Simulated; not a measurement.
# Cs2AgBiBr6: response to strain

Take Cs2AgBiBr6 (space group Fm-3m, No. 225; a = 11.187 Å) as the base. Axes: x, y, z lie along the cube axes.

Strains are applied to the cell and any free atomic positions relax; under biaxial strain the out-of-plane vector relaxes too; under stress the whole cell relaxes.

All numbers come from PBEsol (PAW, no SOC).

```csv
case,band gap,smallest direct gap,volume per atom,gap character,space group
base,1.10 eV,2.23 eV,35.00 Å³,"indirect, X → L",Fm-3m (No. 225)
"biaxial strain −2.05 %, plane normal [111], relaxed out of plane",1.05 eV,2.21 eV,34.44 Å³,"indirect, F → L",R-3m (No. 166)
"biaxial strain +2.75 %, plane normal [111], relaxed out of plane",1.06 eV,2.11 eV,35.77 Å³,"indirect, F → T",R-3m (No. 166)
isotropic strain +4.08 %,1.30 eV,2.22 eV,39.47 Å³,"indirect, X → L",Fm-3m (No. 225)
uniaxial strain ε_xx = −0.63 %,1.05 eV,2.24 eV,34.78 Å³,"indirect, M → N",I4/mmm (No. 139)
uniaxial strain ε_yy = +4.87 %,1.05 eV,2.17 eV,36.71 Å³,"indirect, X → N",I4/mmm (No. 139)
"uniaxial stress, 1 GPa tension along z",1.01 eV,2.18 eV,35.66 Å³,"indirect, X → N",I4/mmm (No. 139)
tensor shear ε_yz = −0.22 %,1.09 eV,2.23 eV,35.00 Å³,"indirect, T → R",Immm (No. 71)
tensor shear ε_xy = +2.65 %,1.06 eV,2.17 eV,34.98 Å³,"indirect, X → R",Immm (No. 71)
```

With Bi present, leaving out spin-orbit coupling can change the band edges. Beyond what the load breaks, stability against distortions was not tested. Labels are those of the standard path for the cell's own space group.
